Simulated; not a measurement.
End structure of monolayer 1T PtSe2 under +2 % biaxial strain:

```yaml
crystal:
  lattice:
    - [3.82331, 0.00000, 0.00000]
    - [-1.91165, 3.31108, 0.00000]
    - [0.00000, 0.00000, 22.00000]
  atoms:
    - { symbol: Pt, position: [0.00000, 0.00000, 0.50000] }
    - { symbol: Se, position: [0.33333, 0.66667, 0.55754] }
    - { symbol: Se, position: [0.66667, 0.33333, 0.44246] }
```

Model: 3-atom slab, 6x6x1 mesh, Fermi-Dirac 0.025 eV, dipole correction, single point; on the structure that PBE left under its start's symmetry; no spin, no spin-orbit, no U.

### Question
Estimate the highest filled level below the top vacuum level that HSE06, at the PBE geometry returns for this input.

### Answer
6.26 eV

### Question
Predict the gap of the slab on its k-mesh from HSE06, at the PBE geometry.

### Answer
2.19 eV
